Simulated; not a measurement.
(Al,Y)N: Al31YN32

A 64-atom cell of (Al,Y)N started in the wurtzite structure, site fractions Al 0.969, Y 0.031, short-range order -0.03 in the first shell of the mixed sites (0 is random; with a single Y in the cell, the small negative value only says that Y has no Y neighbour), space group Pm at the end.

These are PBE (plane waves to 420 eV, PAW) values and carry that method's errors. No spin–orbit coupling; PBE gaps are too small against experiment. Its k-point mesh 3×2×2, Fermi–Dirac width 0.01 eV.

| Property | Value |
|---|---|
| volume per atom | 10.85 Å³ |
| Al–N bonds | 1.911 Å on average, from 1.864 to 1.975 (124) |
| N–Y distances | 2.341 Å on average, from 2.146 to 3.026 (5); the longest is a non-bonded contact along c, so the four bonds are shorter on average |
| PBE gap over the mesh and listed points off it | 3.68 eV |

```
CELL_PARAMETERS angstrom
      6.30207     0.00000     0.00000
      0.00000    10.92259    -0.00455
      0.00000    -0.00420    10.08607
ATOMIC_POSITIONS crystal
  Al 0.00040 0.16430 0.99885
  Al 0.00494 0.16193 0.49766
  Al 0.49960 0.16430 0.99885
  Al 0.49506 0.16193 0.49766
  Al 0.25000 0.41768 0.99974
  Al 0.25000 0.41229 0.49724
  Al 0.00289 0.66810 0.99864
  Al 0.00230 0.67347 0.49750
  Al 0.75000 0.41674 0.99946
  Y  0.75000 0.42056 0.49523
  Al 0.49711 0.66810 0.99864
  Al 0.49770 0.67347 0.49750
  Al 0.25000 0.91659 0.99762
  Al 0.25000 0.91704 0.49957
  Al 0.75000 0.91631 0.99825
  Al 0.75000 0.91690 0.49776
  Al 0.25000 0.08173 0.24870
  Al 0.25000 0.08270 0.74856
  Al 0.75000 0.08243 0.24853
  Al 0.75000 0.08287 0.74791
  Al 0.49423 0.33024 0.24392
  Al 0.49770 0.33153 0.75602
  Al 0.25000 0.58373 0.24860
  Al 0.25000 0.58288 0.74689
  Al 0.00577 0.33024 0.24392
  Al 0.00230 0.33153 0.75602
  Al 0.75000 0.59021 0.24273
  Al 0.75000 0.58564 0.75639
  Al 0.49876 0.83431 0.24820
  Al 0.50026 0.83355 0.74842
  Al 0.00124 0.83431 0.24820
  Al 0.99974 0.83355 0.74842
  N  0.00015 0.16361 0.18777
  N  0.00014 0.16662 0.68960
  N  0.49985 0.16361 0.18777
  N  0.49986 0.16662 0.68960
  N  0.25000 0.41863 0.18742
  N  0.25000 0.41514 0.68987
  N  0.00440 0.66868 0.18744
  N  0.99894 0.66643 0.68915
  N  0.75000 0.41761 0.19527
  N  0.75000 0.41677 0.71481
  N  0.49560 0.66868 0.18744
  N  0.50106 0.66643 0.68915
  N  0.25000 0.91665 0.18761
  N  0.25000 0.91617 0.68994
  N  0.75000 0.91600 0.18910
  N  0.75000 0.91634 0.68865
  N  0.25000 0.07832 0.43899
  N  0.25000 0.08250 0.93828
  N  0.75000 0.08293 0.43953
  N  0.75000 0.08258 0.93839
  N  0.47557 0.32078 0.43034
  N  0.49778 0.33173 0.94540
  N  0.25000 0.58248 0.44072
  N  0.25000 0.58319 0.93734
  N  0.02443 0.32078 0.43034
  N  0.00222 0.33173 0.94540
  N  0.75000 0.60981 0.42862
  N  0.75000 0.58565 0.94576
  N  0.49688 0.83748 0.43889
  N  0.49997 0.83371 0.93847
  N  0.00312 0.83748 0.43889
  N  0.00003 0.83371 0.93847
```
